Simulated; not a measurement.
Structure of liquid or glassy (it is in mid-quench) In24O30 (periodic cell): The frame is taken from the quench, at a set temperature of 1667 K (mean kinetic temperature of the ramp that ends there 1845 K), run with the CHGNet potential and a short-range wall. O atoms were pushed apart under 1.9 Å during the dynamics, to hinder bonds among them. The volume is set by the preparation, not predicted. It is a model cell: composition and starting density were chosen by hand, and all elements were melted together. Formal charges leave 12 electrons over. The stretch lasted under a few ps.

```yaml
crystal:
  lattice:
    - [9.11666, 0.00000, 0.00000]
    - [0.00000, 9.11666, 0.00000]
    - [0.00000, 0.00000, 9.11666]
  atoms:
    - { symbol: In, position: [0.87661, 0.94298, 0.84985] }
    - { symbol: In, position: [0.76492, 0.40688, 0.22357] }
    - { symbol: In, position: [0.06546, 0.98531, 0.61105] }
    - { symbol: In, position: [0.10829, 0.37963, 0.27990] }
    - { symbol: In, position: [0.61869, 0.18861, 0.97942] }
    - { symbol: In, position: [0.69049, 0.18476, 0.54898] }
    - { symbol: In, position: [0.38767, 0.55896, 0.16284] }
    - { symbol: In, position: [0.55238, 0.96326, 0.24243] }
    - { symbol: In, position: [0.06050, 0.75823, 0.21470] }
    - { symbol: In, position: [0.26906, 0.97946, 0.96633] }
    - { symbol: In, position: [0.97595, 0.28456, 0.96028] }
    - { symbol: In, position: [0.73501, 0.77620, 0.53300] }
    - { symbol: In, position: [0.94517, 0.09206, 0.28298] }
    - { symbol: In, position: [0.17439, 0.61097, 0.58333] }
    - { symbol: In, position: [0.74065, 0.71675, 0.11749] }
    - { symbol: In, position: [0.55629, 0.53457, 0.51592] }
    - { symbol: In, position: [0.01228, 0.35190, 0.62483] }
    - { symbol: In, position: [0.40776, 0.18766, 0.18816] }
    - { symbol: In, position: [0.14470, 0.68664, 0.90220] }
    - { symbol: In, position: [0.50220, 0.83164, 0.83442] }
    - { symbol: In, position: [0.30752, 0.85296, 0.42617] }
    - { symbol: In, position: [0.72770, 0.48124, 0.84859] }
    - { symbol: In, position: [0.36473, 0.40843, 0.87894] }
    - { symbol: In, position: [0.39627, 0.15960, 0.64889] }
    - { symbol: O, position: [0.85957, 0.52208, 0.05967] }
    - { symbol: O, position: [0.70641, 0.01999, 0.38482] }
    - { symbol: O, position: [0.06075, 0.89690, 0.40762] }
    - { symbol: O, position: [0.59156, 0.36051, 0.36177] }
    - { symbol: O, position: [0.13505, 0.17962, 0.56510] }
    - { symbol: O, position: [0.57241, 0.08732, 0.75389] }
    - { symbol: O, position: [0.51045, 0.37819, 0.66924] }
    - { symbol: O, position: [0.64383, 0.68576, 0.88061] }
    - { symbol: O, position: [0.59647, 0.46067, 0.05822] }
    - { symbol: O, position: [0.00807, 0.76866, 0.73061] }
    - { symbol: O, position: [0.83226, 0.01066, 0.60793] }
    - { symbol: O, position: [0.27264, 0.83626, 0.20247] }
    - { symbol: O, position: [0.37152, 0.05845, 0.38081] }
    - { symbol: O, position: [0.13387, 0.47876, 0.75646] }
    - { symbol: O, position: [0.16337, 0.17755, 0.22653] }
    - { symbol: O, position: [0.49556, 0.72904, 0.29339] }
    - { symbol: O, position: [0.34971, 0.19834, 0.91535] }
    - { symbol: O, position: [0.89860, 0.31570, 0.41503] }
    - { symbol: O, position: [0.16583, 0.54332, 0.12502] }
    - { symbol: O, position: [0.39367, 0.62589, 0.91398] }
    - { symbol: O, position: [0.82894, 0.31223, 0.76613] }
    - { symbol: O, position: [0.76046, 0.54895, 0.61770] }
    - { symbol: O, position: [0.45191, 0.72242, 0.60740] }
    - { symbol: O, position: [0.30202, 0.45779, 0.36591] }
    - { symbol: O, position: [0.30014, 0.95959, 0.75283] }
    - { symbol: O, position: [0.04901, 0.07910, 0.87494] }
    - { symbol: O, position: [0.86128, 0.65748, 0.30717] }
    - { symbol: O, position: [0.84588, 0.22251, 0.09688] }
    - { symbol: O, position: [0.89272, 0.93109, 0.13635] }
    - { symbol: O, position: [0.49813, 0.96833, 0.02117] }
```

These are PBE, scalar-relativistic without spin-orbit coupling (plane waves to 420 eV, PAW) values and carry that method's errors. Sampling: one k-point at (1/4, 1/4, 1/4); Fermi-Dirac width 0.1 eV; no spin polarisation.

**Question.** What static pressure (without the ions' kinetic part) does the frame have on this sampling and cutoff?

**Answer.** 11.89 GPa

**Question.** Which atoms bear the largest forces, and how large is the r.m.s. force component?

**Answer.** In11 (6.78 eV/Å along [0.75, 0.24, -0.62]), O52 (6.67 eV/Å along [-0.65, -0.28, 0.70]), In18 (5.13 eV/Å along [-0.55, 0.77, 0.32]), In10 (4.24 eV/Å along [-0.81, 0.16, 0.56]), O32 (4.13 eV/Å along [0.94, -0.02, 0.35]), In8 (3.56 eV/Å along [0.27, -0.94, 0.23]), In20 (3.53 eV/Å along [-0.34, 0.24, -0.91]), In14 (3.53 eV/Å along [0.24, 0.58, -0.78]). The r.m.s. component is 1.56 eV/Å.
